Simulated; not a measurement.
Defect migration in wurtzite BeO: interstitial Na, charge state +1. All values below come from PBE, PAW (plane waves to 420 eV).

Cell of 72 host sites held at the relaxed PBE lattice; the Γ point alone; Fermi-Dirac width 0.01 eV, spin-restricted; finite-size errors left in. Static, classical nuclei. The charge state is imposed; whether it is stable for some Fermi level was not computed. Sites that were not tried may lie lower.

Barriers: single points on a 2×2×2 k-point mesh shifted by half a step along c at the bands' geometries (they differ from the bands' own by up to 0.10 eV, and are uncertain by about as much).

The step: Na moves alone to another site; the atom moves 1.93 Å along (-0.71, 0.00, 0.00) of the unit cell; the moving atom starts with neighbours Be at 2.08, 2 Be at 2.14, 2 Be at 2.24; O at 1.91, 2 O at 2.02, 2 O at 2.07, O at 2.37 Å and ends with Be at 2.08, 2 Be at 2.14, 2 Be at 2.24; O at 1.91, 2 O at 2.02, 2 O at 2.07, O at 2.37 Å.

### Question
Predict the migration barrier of this step from PBE, PAW.

### Answer
0.52 eV, the same both ways. At the saddle the moving atom has neighbours Be at 1.87, Be at 2.31; O at 1.82, O at 2.02, 2 O at 2.14 Å. The check of the saddle point's order was inconclusive, and it lies on a symmetry element of the cell, where a band can be held.
